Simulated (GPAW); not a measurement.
# One base run on GeTe (R3m, 2 atoms in the cell) and variants with one or two settings moved

```
CELL_PARAMETERS angstrom
      2.08926     1.20623     3.66983
     -2.08926     1.20623     3.66983
      0.00000    -2.41247     3.66983
ATOMIC_POSITIONS crystal
  Ge 0.99223 0.99223 0.99223
  Te 0.52878 0.52878 0.52878
```

Base run A: LDA (Perdew-Wang 92), GPAW PAW datasets LDA (gpaw-data 1.0.1) (GPAW), self-consistent single point.

Its settings: mode = pw; ecut = 550 eV; xc = LDA; kpts = 8 8 8; mesh shift (steps) = 0 0 0; occupations.name = methfessel-paxton; occupations.width = 0.01 eV; occupations.order = 0; nbands = -8; convergence.bands = -6; symmetry.symmorphic = false; symmetry.tolerance = 0.0005; maxiter = 100.

The starting cell comes from a database of computed structures (which also holds hypothetical and non-ambient phases and stackings), without a prior relaxation at this level. Its lattice was rescaled by a random factor within 2.5 % of one. Spin-orbit coupling is off.

ΔF is the free energy per atom less that of run A. A dash stands where there is no value to compare (another energy zero or no entropy term, no result, no spin, no clean gap, or a mesh too coarse for one). Absolute energies have different zeros for different potentials, functionals, Hubbard and dispersion terms and are not compared across them.

Runs D, G sample the zone with one or two k-points, far too few for so small a cell.

Run A gave: pressure (GPa) -2.76; largest force (eV/Å) 0.106; gap on the mesh (eV) 0.531; k-points 65; valence electrons 10.

Runs:
- B: xc: LDA → PBEsol; potentials: GPAW PAW datasets PBEsol (made by gpaw-setup) [PBEsol]
- C: ecut: 550 eV → 960 eV
- D: 2 x 2 x 1 supercell at the zone centre alone; kpts: 8 8 8 → 1 1 1
- E: kpts: 8 8 8 → 7 7 7
- F: occupations.name: methfessel-paxton → marzari-vanderbilt; occupations.width: 0.01 eV → 0.3 eV; occupations.order: 0 → default
- G: kpts: 8 8 8 → 1 1 1
- H: convergence.density: default → 0.0001 e/electron; convergence.energy: default → 0.0005 eV/electron; convergence.eigenstates: default → 4e-08
- I: convergence.forces: default → 0.0001 eV/Å
- J: mixer.beta: default → 0.2
- K: mode: pw → lcao; ecut: 550 eV → default; nbands: -8 → default; convergence.bands: -6 → default; h: default → 0.18 Å; basis: default → szp(dzp) [LDA (Perdew-Wang 92), LCAO szp(dzp)]

Task: What does run C change against A?

Result: The free energy drops by 1.7 meV/atom, the pressure hardly changes (-2.76 to -2.73 GPa), the largest force stays at 0.106 eV/Å and the gap on the mesh hardly changes (0.531 to 0.532 eV). The force itself is not converged in the SCF cycle of run A: with a force criterion (run I) it is 0.093 eV/Å, and a change of mixing alone (run J) gives 0.097 eV/Å. Differences of this size between the forces in the table may therefore be SCF noise.

```csv
run,ΔF (meV/atom),pressure (GPa),largest force (eV/Å),gap on the mesh (eV),k-points,valence electrons
A,0.00,-2.76,0.106,0.531,65,10
B,–,-1.56,0.189,0.504,65,10
C,-1.71,-2.73,0.106,0.532,65,10
D,1615.6,13.24,2.011,–,1,40
E,-2.9,-2.82,0.096,0.716,44,10
F,1.18,-2.84,0.113,–,65,10
G,4240.4,41.94,2.206,–,1,10
H,0.00,-2.76,0.106,0.531,65,10
I,0.00,-2.77,0.093,0.531,65,10
J,0.00,-2.76,0.097,0.531,65,10
K,259.8,–,0.487,0.630,65,10
```
